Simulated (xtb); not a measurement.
xtb 6.7.1, GFN2-xTB: C[Si](C)(C)[Sb][Si](C)(C)C, charge +1, multiplicity 1, 27 atoms. The geometry is a generated start, not checked to be a minimum at this level.

```
Item                                                                                                            Value
------------------------  -------------------------------------------------------------------------------------------
method                                                                                                       GFN2-xTB
--acc                                                                                                     1 (default)
--etemp (K)                                                                                             300 (default)
detailed input (--input)  none: ANC optimiser, Lindh (1995) Hessian, microcycle=20, maxdispl=1.0, hlow=0.01 (default)
basis functions                                                                                                    72
valence electrons                                                                                                  54
```

```xyz
27

C     -1.9247     1.3991     0.5916
Si    -2.1704    -0.4016     0.0165
C     -3.3963    -0.5637    -1.4306
C     -2.5328    -1.5964     1.4541
Sb     0.0892    -1.4247    -1.1058
Si     2.1956     0.0928    -0.2756
C      3.4467    -0.2522    -1.6676
C      2.6621    -0.6824     1.4008
C      1.7322     1.9387    -0.1585
H     -2.8683     1.8086     0.9425
H     -1.2174     1.4719     1.4141
H     -1.5749     2.0391    -0.2137
H     -3.6018    -1.6078    -1.6583
H     -3.0158    -0.0941    -2.3353
H     -4.3451    -0.0896    -1.1950
H     -1.7947    -1.5123     2.2474
H     -3.5038    -1.3829     1.8914
H     -2.5477    -2.6305     1.1201
H      3.1188     0.1882    -2.6064
H      3.5815    -1.3195    -1.8305
H      4.4212     0.1687    -1.4382
H      2.8215    -1.7537     1.3121
H      3.5827    -0.2489     1.7821
H      1.8922    -0.5200     2.1503
H      1.2359     2.2863    -1.0603
H      2.6297     2.5381    -0.0335
H      1.0847     2.1486     0.6862
```

Charge 1 and multiplicity 1 are set for this test and not shown to be the ground state.

The structure is relaxed from this start with --opt LEVEL for the levels crude, sloppy, loose, lax, normal, tight, vtight, extreme, once each. Up to the end of the extreme run atoms move by at most 0.95 Å along an axis.

Task: Which level is enough to come within 5 meV of the tightest end point?

Result: tight: 144 cycles against 221, ending 0.51 meV above.

| level | cycles | energy above the extreme run (meV) | gradient norm (eV/Å) |
|---|---|---|---|
| crude | 1 | 44 | 0.13 |
| sloppy | 1 | 44 | 0.13 |
| loose | 1 | 44 | 0.13 |
| lax | 13 | 35 | 0.092 |
| normal | 44 | 11 | 0.021 |
| tight | 144 | 0.51 | 0.0040 |
| vtight | 152 | 0.36 | 0.0034 |
| extreme | 221 | — | 0.0014 |
